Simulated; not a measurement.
The reference is Au in the fcc (Cu type) structure (space group Fm-3m, No. 225; a = 4.124 Å; relaxed with 0.1 eV smearing). Axes: x, y, z lie along the cube axes.

All numbers come from r2SCAN (PAW, scalar-relativistic without spin-orbit coupling), earlier PAW set.

Before the change:

Shortest interatomic distance: 2.916 Å

Now apply this change: uniaxial strain ε_xx = +1.12 %, all other strain components held at zero, atoms relaxed at fixed cell.

Problem. Predict the new energy relative to the base.

Solution. The energy rises by 1.1 meV/atom.

Problem. What does the calculation give for the stress after the change?

Solution. The stress (xx, yy, zz, yz, xz, xy; compression positive) amounts to (-1.8, -1.6, -1.6, 0.0, 0.0, 0.0) GPa.

Problem. What does the calculation give for the shortest interatomic distance after the change?

Solution. The shortest interatomic distance stays 2.916 Å.

Stability against distortions was not tested.
